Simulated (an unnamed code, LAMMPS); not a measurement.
Si well of 21 atomic layers along [001] in random Si0.8Ge0.2, interfaces one step of a layer

Cell 16.58 × 16.58 × 65.84 Å, Si762Ge102, 864 atoms. Prepared with Tersoff's 1989 multicomponent potential (SiCGe.tersoff) (LAMMPS): minimisation of the atomic positions in this fixed cell, which leaves the potential at a pressure of -2.8 GPa (under tension). 

That structure's atoms were relaxed on in the same fixed cell with PBE, support functions at accuracy medium on the grid of 370 eV (unnamed code). Basis: localised support functions (accuracy medium) on a full density matrix. k-points: zone centre alone; occupations: Fermi-Dirac, 0.010 eV; spin polarisation not allowed. No spin-orbit coupling.

Task: What does DFT change in the classical atomic positions at this fixed cell?

Result: The energy falls by 0.2 meV an atom over 3 steps; atoms move by 0.009 Å root mean square, 0.03 Å at most.
```
quantity                   classical minimum  after DFT steps
-------------------------  -----------------  ---------------
4-fold atoms (%)                       100.0            100.0
spread of bond angles (°)                0.8              0.9
```
